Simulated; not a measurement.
## H on the unreconstructed (0001) surface of MoP (top plane Mo), one in a 2x2 cell, started at the site 'hollow Mo-Mo-Mo'

Calculation: PBE (plane waves to 420 eV, PAW).

Model: 29-atom slab, 9.4 Å thick at the start under the adsorbate (thin: gaps and levels are the slab's own), 5x5x1 mesh, Fermi-Dirac 0.1 eV, dipole correction, 12 atoms held, the rest relaxed; H in the hollow with no P atom straight below it (the other kind of Mo-Mo-Mo hollow lies over P); start symmetry kept, larger cells not searched; no spin, no spin-orbit, no U, no dispersion correction.

```
Item                                                                                              Result
--------------------------------------------------------------  ----------------------------------------
adsorption energy against ½ H2(g)                                                               -0.83 eV
work function of the top face                                                                    4.21 eV
change of the work function                                                                     0.076 eV
shift of the top vacuum level against the same slab when clean                                  0.077 eV
energy released by relaxation                                                                   0.042 eV
height of the binding atom over the top host atoms                                               0.792 Å
nearest host atoms of the binding atom                          Mo at 2.01 Å, Mo at 2.01 Å, Mo at 2.01 Å
host atoms bonded to the adsorbate at the end                                                       3 Mo
largest move of a host atom                                                                       0.03 Å
cost                                                                            roughly 2.8 core-minutes
```

More negative is more strongly bound.
